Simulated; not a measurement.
# TiC, response to strain

Base system: TiC in the rock salt structure (space group Fm-3m, No. 225; a = 4.333 Å; relaxed with 0.1 eV smearing). Axes: x, y, z lie along the cube axes.

Strains are applied to the cell and any free atomic positions relax; under biaxial strain the out-of-plane vector relaxes too; under stress the whole cell relaxes.

Computed with PBE, PAW, 420 eV (spin-orbit coupling left out), earlier PAW set.

Notes on the quantities. energy relative to the base: free energy F; pressure: mean of the normal stresses, compression positive.

```tsv
change	energy relative to the base	shortest interatomic distance	space group	pressure
base	0 meV/atom	2.166 Å	Fm-3m (No. 225)	0.0 GPa
biaxial strain −0.68 %, plane normal [001], relaxed out of plane	+1.7 meV/atom	___	I4/mmm (No. 139)	2.7 GPa
isotropic strain +4.16 %	+109 meV/atom	2.256 Å	Fm-3m (No. 225)	-23.9 GPa
uniaxial strain ε_yy = +1.39 %	+3.0 meV/atom	2.166 Å	I4/mmm (No. 139)	___
uniaxial stress, 3 GPa tension along z	+0.7 meV/atom	2.164 Å	I4/mmm (No. 139)	–
```

Some entries are withheld; estimate them.


- biaxial strain −0.68 %, plane normal [001], relaxed out of plane, shortest interatomic distance: 2.152 Å
- uniaxial strain ε_yy = +1.39 %, pressure: -3.3 GPa

Beyond what the load breaks, stability against distortions was not tested. All final runs are without spin polarisation.
